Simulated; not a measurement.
**Y_Nb in ferroelectric LiNbO3**

Level of theory: PBE, PAW (plane waves to 420 eV). A supercell of 120 sites (2×2×1 repeats of a cell of 30 atoms) was used; the energies come from a 2×2×2 Γ-centred sampling of its zone. Site at the start: the Nb site. Finite-size correction: monopole term and site-potential alignment. Dielectric constants: PBE linear response of the host. Host gap at this level: 3.53 eV. These values are not converged in cell size to better than tenths of an eV. The semilocal functional narrows the gap, so deep levels can fall outside it. Spin–orbit coupling is left out. Each state is the lowest found from its start.

Charges with a result: +1, 0, −1, −2. Others weren't obtained, and one of them could lie lower, also by skipping a charge.

```
charge         moment (μB)  point group  largest move off a lattice site (Å)  image correction with alignment (eV)
------  ------------------  -----------  -----------------------------------  ------------------------------------
+1                     3.0           C3                                 0.34                                  0.03
0†      not spin-polarised            –                                 0.28                                  0.00
−1                     1.0           C1                                 0.37                                  0.02
−2      not spin-polarised           C3                                 0.27                                  0.08
```

† Not settled in this cell, so no level is given: charge 0: a level filled in part, carriers not clearly localised. This charge was run only without spin polarisation, so a state with two unpaired holes wasn't tried and could lie lower.

Point groups are those of the whole cell at tolerances of 0.03 and 0.1 Å ("near" where only the looser one holds); none is given for unsettled states.

Starting moments that weren't kept: charge +1 began with 1 μB and ended with 3.0.

Transition levels above the valence-band maximum: ε(−1/−2) = 0.27 eV. With a charge missing or unsettled, these needn't be thermodynamic levels.

Flagged in the runs: a host whose relaxation on this sampling wasn't shown to rest, a strain field that reaches the edge of the cell.

All states together cost roughly 16 core-hours.
